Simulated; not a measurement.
The parent structure is PbTe in the rock salt structure (space group Fm-3m, No. 225; a = 6.569 Å). Axes: x, y, z lie along the cube axes.

All numbers come from PBE, scalar-relativistic without spin-orbit coupling.

For the base:

| Property | Value |
|---|---|
| Volume per atom | 35.44 Å³ |
| Band gap | 0.83 eV |
| Pressure | -0.01 GPa |

Perturbation: biaxial strain +1.67 %, plane normal [111], relaxed out of plane (Cartesian); in-plane vectors clamped, the third vector and the atoms free.

### Question
How does this affect the volume per atom, band gap and pressure?

### Answer
The volume per atom grows by 0.57 Å³, from 35.44 Å³ to 36.01 Å³; the band gap drops by 0.17 eV to 0.66 eV; the pressure (mean of the normal stresses, compression positive) drops by 0.60 GPa (-0.01 GPa → -0.61 GPa).

With Pb and Te present, leaving out spin-orbit coupling can change the band edges. No phonon test of stability was made.
